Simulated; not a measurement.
Start from Ce in the fcc (Cu type) structure (space group Fm-3m, No. 225; a = 4.6644 Å).

Structures relaxed with r2SCAN, without spin-orbit coupling, earlier PAW set.

Base:

Simulated powder pattern, Cu Kα1, λ = 1.54056 Å (kinematic, ideal powder, no thermal factors, no anomalous dispersion; the 14 strongest lines at most, above 2 %, up to 2θ = 90°):

```csv
2θ (°),I/Imax (%),hkl
33.24,100,(111)
38.57,50,(200)
55.69,34,(220)
66.42,40,(311)
69.79,11,(222)
82.69,5.5,(400)
```

It is then changed as follows: cell and atoms relaxed at a pressure of 0.3 GPa.

After the change:

Simulated powder pattern, Cu Kα1, λ = 1.54056 Å (kinematic, ideal powder, no thermal factors, no anomalous dispersion; the 14 strongest lines at most, above 2 %, up to 2θ = 90°):

```csv
2θ (°),d (Å),I/Imax (%),hkl
33.31,2.687,100,(111)
38.66,2.327,50,(200)
55.82,1.646,34,(220)
66.58,1.403,40,(311)
69.96,1.344,11,(222)
82.90,1.164,5.5,(400)
```

The indices refer to the base's conventional cell; one index is shown for lines that coincide.

This is a collapsed, non-magnetic state like α-Ce, not γ-Ce, the fcc phase at room conditions, whose cell is clearly larger and whose lines lie at lower angles. Open 4f shells without U are poorly described, and the f state was not checked. Load acts through the strain it causes; cell and atoms are relaxed under it. Stability against distortions was not tested. Seeded moments were not kept for the base. All final runs are without spin polarisation.
